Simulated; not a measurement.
Start from CaCl$_{2}$ (space group Pnnm, No. 58; a = 6.197 Å, b = 6.420 Å, c = 4.125 Å). Axes: x, y, z lie along a, b, c of the conventional cell.

It is then changed as follows: biaxial strain −0.90 %, plane normal [001], relaxed out of plane (Cartesian); in-plane vectors clamped, the third vector and the atoms free.

Levels (PAW): PBEsol (420 eV, scalar-relativistic without spin-orbit coupling); r2SCAN (500 eV, no SOC); HSE06 (420 eV, no spin-orbit coupling).

One geometry, relaxed with PBEsol, under each level:

```csv
level,band gap,lowest conduction level above the VBM at special points,pressure
PBEsol,5.41 eV,Γ 5.41 eV; T 5.60 eV; S 5.75 eV; Y 5.84 eV,0.24 GPa
r2SCAN,6.09 eV,Γ 6.09 eV; T 6.30 eV; S 6.45 eV; Y 6.52 eV,1.35 GPa
HSE06,7.10 eV,Γ 7.10 eV; T 7.33 eV; S 7.53 eV,–
```

Single points use the geometry relaxed with PBEsol. Their cutoffs differ, which shifts pressures a little. HSE06 gaps are upper bounds (no full band path). Stability against distortions was not tested.
